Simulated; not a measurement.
Input and output of a self-consistent single point for Mn3GaC (P4mm, 5 atoms in the cell) (unnamed code).

Method: PBEsol, harder PAW files (source: dft) made with PBE (plane waves; the unnamed code).

The change in words: lattice scaled by 0.98; basis.ecutwfc: 30.9 Ry → 112.5 Ry; hamiltonian.pseudopotentials: {kind: paw} (the program's default PAW files) → {kind: paw, source: dft}. Reference geometry:
```yaml
crystal:
  lattice:
    - [3.96481, 0.00000, 0.00000]
    - [0.00000, 3.96481, 0.00000]
    - [0.00000, 0.00000, 3.96481]
  atoms:
    - { symbol: Mn, position: [0.01261, 0.50000, 0.50000], spin: 4.0 }
    - { symbol: Mn, position: [0.50000, 0.00000, 0.50000], spin: 4.0 }
    - { symbol: Mn, position: [0.50000, 0.50000, 0.00000], spin: 4.0 }
    - { symbol: Ga, position: [0.00000, 0.00000, 0.00000] }
    - { symbol: C, position: [0.50000, 0.50000, 0.50000] }
```
(The spins are starting values, not results.)

Reference input (self-consistent single point, DFT, PBEsol, plane waves, default PAW files made with PBE): basis.ecutwfc = 30.9 Ry; kpoints.mp_grid.grid = 5 5 5; hamiltonian.xc = pbesol; hamiltonian.pseudopotentials = {kind: paw} (the program's default PAW files); magnetization.spin_polarized = true; scf.occupations.method = gaussian; scf.occupations.width = 0.0073 Ry. This run's input differs from it in these lines:

Unnamed-code input:
```diff
@@ -2,5 +2,5 @@
   lattice:
-    - [3.96481000, 0.00000000, 0.00000000]
-    - [0.00000000, 3.96481000, 0.00000000]
-    - [0.00000000, 0.00000000, 3.96481000]
+    - [3.88551400, 0.00000000, 0.00000000]
+    - [0.00000000, 3.88551400, 0.00000000]
+    - [0.00000000, 0.00000000, 3.88551400]
   atoms:
@@ -12,3 +12,3 @@
 basis:
-  ecutwfc: 30.9 Ry
+  ecutwfc: 112.5 Ry
 kpoints:
@@ -17,3 +17,3 @@
   xc: pbesol
-  pseudopotentials: { kind: paw }
+  pseudopotentials: { kind: paw, source: dft }
 magnetization:
```

Log, with long lists cut:

```
SCF iter   1: F=—  HF=-20230.038629 eV  |F-HF|=—  |Δ(HF+E_count)|=         —  Δρ=1.47e-1 (↑1.47e-1 ↓1.19e-1)  dr2=3.79e0  dr2_m=9.04e0  M=5.912 μB ∫|m|=6.471 μB  β_m=0.30  ethr=3.10e-3  ⟨swp⟩=6.7  Hψ=6985  notcnv=0  defer=5
Mixer restart at iter 1: flushing history
all-band conjugate gradients solve this SCF's bands
preconditioner: auto → Kerker (q_TF=auto, 2.810 Å⁻¹)
   [... lines left out ...]
SCF iter  15: F=—  HF=-20227.724780 eV  |F-HF|=—  |Δ(HF+E_count)|=   2.20e-8  Δρ=4.52e-6 (↑4.52e-6 ↓2.46e-6)  dr2=2.05e-8  dr2_m=1.61e-9  M=5.006 μB ∫|m|=5.635 μB  β_m=0.87  ethr=2.25e-10  ⟨swp⟩=2.1  Hψ=2897  notcnv=0  defer=227
SCF iter  16: F=-20227.724780 eV  HF=-20227.724780 eV  |F-HF|=3.99e-9  |Δ(HF+E_count)|=   6.10e-9  Δρ=1.24e-6 (↑1.01e-6 ↓1.24e-6)  dr2=4.20e-9  dr2_m=3.55e-11  M=5.006 μB ∫|m|=5.635 μB  ethr=2.92e-11  ⟨swp⟩=9.8  Hψ=8169  notcnv=0
SCF 1 converged in 16 iterations: F = -20227.724780 eV  dr2 = 4.20e-9
Magnetization: 5.0058 μB (37.5029 up, 32.4971 down)
Absolute magnetization: 5.6345 μB (∫|ρ↑−ρ↓|, with the PAW one-centre terms)
Spin contamination: 0.0877 ħ² per cell (⟨S²⟩ above its minimum at these occupations)
Per-site moments (μB) at R_I (Å): [(1.4905985078379123, 0.781174672965225), (1.5356296016840416, 0.8013872625), (1.5356296016840445, 0.8013872625), (-0.09848246668471329, 1.1333327353405476), (-0.13235043732967156, 0.781174672965225)]
Free energy (F): -20227.724780 eV
Internal energy: -20227.697560 eV  (E = F + TS)
E sigma→0 (E₀):  -20227.711170 eV
Entropy (-TS):   -0.027221 eV (-5.444 meV/atom)
Fermi energy:    16.570855 eV
--- Forces (eV/Å), atoms counted from 1 ---
  atom   1  Mn    -1.02053333     0.00000000     0.00000000
   [... lines left out ...]
  atom   5  C      0.70955551    -0.00000000     0.00000000
--- Stress (GPa, compression-positive) ---
      -16.162719      -0.000000       0.000000
       -0.000000     -16.442588       0.000000
        0.000000       0.000000     -16.442588
  P = ⅓ Tr σ = -16.3493 GPa (-163.493 kbar)
  The stress holds the Pulay correction. Without it, at fixed plane waves, as pw.x and ABINIT print it: P = -16.3510 GPa
```

The run converged in 16 iterations. Against the reference run the pressure goes from -20.77 to -16.35 GPa, the largest force goes from 0.838 to 1.021 eV/Å and the size of the net moment goes from 1.25 to 1.00 μB/atom.

The starting cell comes from a database of computed structures (which also holds hypothetical and non-ambient phases and stackings), without a prior relaxation at this level. Its lattice was rescaled by up to half a per cent. One atom was moved a little off its site on purpose. For this run, on top of that: lattice scaled by 0.98. The magnetic order is the one reached from the typed start; others were not searched systematically. Forces in this geometry exceed 1 eV/Å. The unnamed code's pressure includes its estimate of the finite-basis (Pulay) stress.

Cost on one core of a shared machine: roughly 70 s.
